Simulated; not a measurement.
Consider the adsorption energy of NO on slab B, per molecule. Reaction: cell B + NO (gas) → cell A. A negative value means that the right-hand side lies lower.

Cell A: a slab of Pt (fcc, Fm-3m) cut along (111), 30 atoms, hexagonal cell of 5.62 Å (27.3 Å²), symmetry Cm within 0.02 Å, 14.4 Å thick under 16 Å of vacuum, in-plane vectors held at the crystal's; planes from bottom to top: Pt4 × 6 | N2 | NO3; added, foreign or displaced atoms, above the top plane: NO bound through N to 3 Pt at 2.08–2.10 Å; NO bound through N to 1 Pt at 1.95 Å; NO bound through N to 3 Pt at 2.09–2.12 Å; against B it holds NO more, on a cell with four atoms a plane; spin state with PBE: run without spin, k-point mesh 10×10×1.
```
CELL_PARAMETERS angstrom
      5.61701     0.00000     0.00000
      2.80850     4.86447     0.00000
      0.00000     0.00000    30.21648
ATOMIC_POSITIONS crystal
  Pt 0.16786 0.16680 0.26319
  Pt 0.66745 0.16745 0.26321
  Pt 0.16784 0.66784 0.26320
  Pt 0.66680 0.66786 0.26319
  Pt 0.83398 0.33398 0.33949
  Pt 0.33395 0.33399 0.33952
  Pt 0.83399 0.83395 0.33952
  Pt 0.33400 0.83400 0.33989
  Pt 0.00060 0.00041 0.41512
  Pt 0.50041 0.00041 0.41516
  Pt 0.00049 0.50049 0.41477
  Pt 0.50041 0.50060 0.41512
  Pt 0.16661 0.16734 0.49084
  Pt 0.66666 0.16666 0.49053
  Pt 0.16684 0.66684 0.49085
  Pt 0.66734 0.66661 0.49084
  Pt 0.83353 0.33353 0.56693
  Pt 0.33143 0.33499 0.56722
  Pt 0.83499 0.83143 0.56722
  Pt 0.33377 0.83377 0.56761
  Pt 0.00672 0.00099 0.64473
  Pt 0.50223 0.00223 0.64425
  Pt 0.00608 0.50608 0.64981
  Pt 0.50099 0.50672 0.64473
  N  0.67142 0.17142 0.68766
  O  0.67168 0.17168 0.72755
  N  0.97893 0.47893 0.71361
  O  0.06209 0.56209 0.74137
  N  0.34068 0.84068 0.69000
  O  0.34517 0.84517 0.72957
```

Cell B: a slab of Pt (fcc, Fm-3m) cut along (111), 28 atoms, hexagonal cell of 5.62 Å (27.3 Å²), symmetry Cm within 0.02 Å, 14.4 Å thick under 16 Å of vacuum, in-plane vectors held at the crystal's; planes from bottom to top: Pt4 × 6 | N | NO2, its two faces unlike (dipole correction applied); added, foreign or displaced atoms, above the top plane: NO bound through N to 3 Pt at 2.08 Å; NO bound through N to 1 Pt at 1.96 Å; spin state with PBE: run without spin, k-point mesh 10×10×1.
```
CELL_PARAMETERS angstrom
      5.61701     0.00000     0.00000
      2.80850     4.86447     0.00000
      0.00000     0.00000    30.21648
ATOMIC_POSITIONS crystal
  Pt 0.16678 0.16638 0.26374
  Pt 0.66668 0.16668 0.26400
  Pt 0.16690 0.66690 0.26372
  Pt 0.66638 0.66678 0.26374
  Pt 0.83317 0.33317 0.34021
  Pt 0.33321 0.33321 0.34018
  Pt 0.83321 0.83321 0.34018
  Pt 0.33322 0.83322 0.34033
  Pt 0.00005 0.99954 0.41583
  Pt 0.49941 0.99941 0.41585
  Pt 0.99977 0.49977 0.41518
  Pt 0.49954 0.50005 0.41583
  Pt 0.16623 0.16636 0.49133
  Pt 0.66586 0.16586 0.49099
  Pt 0.16660 0.66660 0.49135
  Pt 0.66636 0.66623 0.49133
  Pt 0.83411 0.33411 0.56681
  Pt 0.33028 0.33533 0.56731
  Pt 0.83533 0.83028 0.56731
  Pt 0.33436 0.83436 0.56883
  Pt 0.01107 0.99903 0.64436
  Pt 0.49901 0.99901 0.64510
  Pt 0.00524 0.50524 0.65008
  Pt 0.49903 0.51107 0.64436
  N  0.67170 0.17170 0.68613
  O  0.67355 0.17355 0.72619
  N  0.99018 0.49018 0.71461
  O  0.08104 0.58104 0.73966
```

Reference: an isolated NO molecule (doublet) in a box of 11 × 11 × 13 Å.

All numbers come from an electronic-structure code, plane waves with PAW, its PAW set soft_1, cutoff 420 eV, 500 eV for r2SCAN. The structures are at rest with PBE, within the held lattices; other levels are single points on them. Neutral cells; Fermi-Dirac smearing of at most 0.10 eV in the solids, energies taken to zero width. The lattices are those relaxed with PBE, so at other levels the solids can be strained, which adds to the spread. Larger cells are relaxed from a start prepared with the learned potential CHGNet till forces fall under 0.03 eV/Å, which some starts already meet. A dispersion term (D3(BJ), or D4 for r2SCAN) was computed beside these levels and is taken off wherever the name lacks it. Space groups of crystals are read within 0.01 Å. No zero-point or thermal terms. The structures are the rest points that the relaxations reached, not proven lowest. Spin-orbit coupling is left out. Values are for these cell sizes. Cell A has symmetry Cm within 0.02 Å and got no random move, so less symmetric positions, which may lie lower, weren't tried. Cell B has symmetry Cm within 0.02 Å and got no random move, so less symmetric positions, which may lie lower, weren't tried.

Q: Predict the value from PBE.

A: -0.93 eV, for cell B + NO (gas) → cell A.

Q: List the value at the remaining levels and say how far they part.

A: 
```
Level   value (eV)  less PBE
------  ----------  --------
r2SCAN       -1.05     -0.12
```

The levels shown span 0.12 eV, from r2SCAN (-1.05) to PBE (-0.93).
